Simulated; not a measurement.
Data:

```
CELL_PARAMETERS angstrom
      0.01978     2.26437     2.26437
      2.26437     0.01978     2.26437
      2.26437     2.26437     0.01978
ATOMIC_POSITIONS crystal
  Ga 0.00063 0.00063 0.00063
  N  0.24937 0.24937 0.24937
```

The numbers are results of PBE with spin-orbit coupling, rigid bands (plane waves, PAW), not measurements. Condition of this run: uniaxial stress along [111] of -4 GPa (compression positive) (the target of the relaxation). How the cell was made: cell and atoms relaxed with PBEsol, then loaded as said.

Problem. What conductivity effective mass do dilute electrons have at 300 K?

Solution. 0.167 mₑ.

Problem. Predict the hole conductivity mass (n e² τ/σ) at 300 K from the conductivity averaged over directions, and say along which direction holes are heaviest.

Solution. 0.91 mₑ. The stress makes it anisotropic: holes are heavier along [111] than across it.

Problem. And the band gap?

Solution. 1.67 eV at this level; semilocal functionals usually fall short of the measured gap.

Rigid bands, one relaxation time for all states, no polarons. Geometry: cell and atoms relaxed with PBEsol.

This is zinc-blende GaN, whose symmetry the stress along [111] lowers to R3m. It is not the form stable at room temperature and pressure; it is a metastable, high-pressure, high- or low-temperature or hypothetical form.
